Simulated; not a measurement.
**A computed series for LaMnO3: pressure series**

The parent structure is LaMnO₃ (space group C2/c, No. 15; ferromagnetic; a cell from a computed database, its experimental status unchecked).

LaMnO3 has the monoclinic space group C2/c (No. 15), Pearson symbol mS20. Cell: a = 9.368 Å, b = 5.493 Å, c = 5.422 Å, α = 90.00°, β = 124.25°, γ = 90.00°. La on 4e is surrounded by 3 O at 2.426–2.450 Å and 6 O at 2.675–2.797 Å and 3 O at 3.043–3.079 Å. Mn on 4d is coordinated by 6 O at 1.957–1.960 Å (octahedral). O1 on 8f is surrounded by 2 Mn at 1.958 Å and 1 La at 2.426 Å and 2 La at 2.675–2.797 Å and 1 La at 3.079 Å. O2 on 4e is coordinated by 2 Mn at 1.957 Å and 1 La at 2.450 Å and 2 La at 2.725 Å and 1 La at 3.043 Å. (Neighbours: up to the widest gap in distance over summed covalent radii, below 1.35, at either atom; cation-cation and far metal-metal contacts left out.)
(The calculation used a cell of 10 atoms; values per cell refer to that cell.)

Cell and atoms are relaxed at each pressure.

Method: Kohn–Sham DFT with the PBEsol functional, run with PAW and 420 eV plane waves, no spin-orbit coupling.

```
pressure (GPa)  volume per atom (Å³/atom)
--------------  -------------------------
0                                  11.531
0.3                                     ?
0.7                                11.481
1.5                                11.423
3                                  11.313
5                                  11.162
7.5                                10.959
```

### Question
Fit the third-order Birch–Murnaghan form P(V) = (3B₀/2)[(V₀/V)^(7/3) − (V₀/V)^(5/3)]·[1 + (3/4)(B₀′ − 4)((V₀/V)^(2/3) − 1)] (squares taken in P) to the rows shown and predict the withheld row.

### Answer
Least squares on the printed values gives V₀ = 11.531 Å³/atom, B₀ = 163 GPa, B₀′ = -3.0; this predicts 11.509 Å³/atom, and the run gives 11.510 Å³/atom, in agreement. The negative B₀′ means that this ferromagnetic state softens as it is compressed, whereas most solids stiffen. A change of the Mn moments under pressure can do this, but was not examined here, so B₀ and B₀′ describe only this pressure range and magnetic state.

Load acts through the strain it causes; cell and atoms are relaxed under it. Stability against distortions was not tested. No other phases were tried under pressure. No Hubbard U is applied and the magnetic state is the run's own (LaMnO3 ferromagnetic); the run at zero pressure is metallic. Antiferromagnetic orders were not tried and can change the volumes, the compressibility and the metallic character.
